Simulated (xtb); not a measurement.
xtb 6.7.1, GFN1-xTB: Ba(NMe2)2(tmeda) (C[N](C)[Ba]1([N](C)C)<-[N](C)(C)CC[N]->1(C)C), 43 atoms. The geometry is a generated start, not checked to be a minimum at this level.

* **method**: GFN1-xTB
* **--acc**: 1 (default)
* **--etemp (K)**: 300 (default)
* **detailed input (--input)**: none: ANC optimiser, Lindh (1995) Hessian, microcycle=20, maxdispl=1.0, hlow=0.01 (default)
* **basis functions**: 122
* **valence electrons**: 90

The structure is relaxed from this start with --opt LEVEL for the levels crude, sloppy, loose, lax, normal, tight, vtight, extreme, once each. Up to the end of the extreme run atoms move by at most 2.2 Å along an axis.

Problem. Which level is enough to come within 5 meV of the tightest end point?

Solution. lax: 60 cycles against 94, ending 3.6 meV above.

```csv
level,cycles,energy above the extreme run (meV),gradient norm (eV/Å)
crude,21,160,0.35
sloppy,38,35,0.30
loose,46,19,0.15
lax,60,3.6,0.089
normal,66,1.6,0.037
tight,89,0.052,0.0070
vtight,94,under 0.01,0.0022
extreme,94,—,0.0022
```
